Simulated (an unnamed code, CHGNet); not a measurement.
**TiRh (P4/mmm, No. 123): properties by level of theory**

```csv
level (code),equilibrium lattice constant a (Å),lattice parameter c (Å)
CHGNet 0.3.0 (CHGNet),2.989,3.375
LDA (unnamed code),2.896,3.354
PBE (unnamed code),…,3.409
PBEsol (unnamed code),…,3.376
r²SCAN (unnamed code),2.950,…
```

Task: Fill in the missing entries.

Result: 
- PBE (unnamed code), equilibrium lattice constant a (Å): 2.966
- PBEsol (unnamed code), equilibrium lattice constant a (Å): 2.925
- r²SCAN (unnamed code), lattice parameter c (Å): 3.385

The unnamed code's density-functional and Hartree–Fock values are scalar-relativistic unless marked +SOC, with PAW data made under PBE.

Static lattice: no zero-point or thermal effects.
